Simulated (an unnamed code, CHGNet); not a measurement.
For SiO₂ (P4₁2₁2, No. 92), the machine-learned potential CHGNet 0.3.0 (trained on PBE and PBE+U data) gives:

* **lattice parameter a**: 5.114 Å
* **c axis length**: 7.146 Å

What does r²SCAN (unnamed code, plane waves, PAW) give for the same quantities?


- lattice constant a: 4.979 Å (shrinks by 2.6 %)
- lattice parameter c: 6.915 Å (shrinks by 3.2 %)

Changes are worked out from the printed values.

Unless a cell is named, each level is at its own relaxed cell (CHGNet 0.3.0 15.57, r²SCAN 14.29 Å³/atom).

The unnamed code's density-functional and Hartree–Fock values are scalar-relativistic unless marked +SOC, with PAW data made under PBE.
